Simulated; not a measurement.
Start of a relaxation of zinc blende CuCl, (110) cell, strained to Ge (held in plane at the lattice of Ge) (the substrate's cell is 0.3 % off cubic on its mesh, so the two in-plane strains differ):

```
CELL_PARAMETERS angstrom
      4.07765     0.00000     0.00000
      0.00000     5.75065     0.00000
      0.00000     0.00000     3.68050
ATOMIC_POSITIONS crystal
  Cu 0.00000 0.00000 0.00000
  Cl 0.50000 0.25000 0.00000
  Cu 0.50000 0.50000 0.50000
  Cl 0.00000 0.75000 0.50000
```

Level of theory: PBE (plane waves to 420 eV, PAW). No spin–orbit coupling. Its k-point mesh 8×6×9, Fermi–Dirac width 0.01 eV.

Held fixed: cell quantities a, b, angles; free forces relaxed under 0.01 eV/Å.

Problem. What does it relax into, and how much energy is released?

Solution. The energy falls by 0.032 eV, and the end has space group Imm2, which the start had and the run cannot lower.

```
CELL_PARAMETERS angstrom
      4.07765     0.00000     0.00000
      0.00000     5.75065     0.00000
      0.00000     0.00000     3.56932
ATOMIC_POSITIONS crystal
  Cu 0.00000 0.01933 0.00000
  Cl 0.50000 0.23067 0.00000
  Cu 0.50000 0.51933 0.50000
  Cl 0.00000 0.73067 0.50000
```
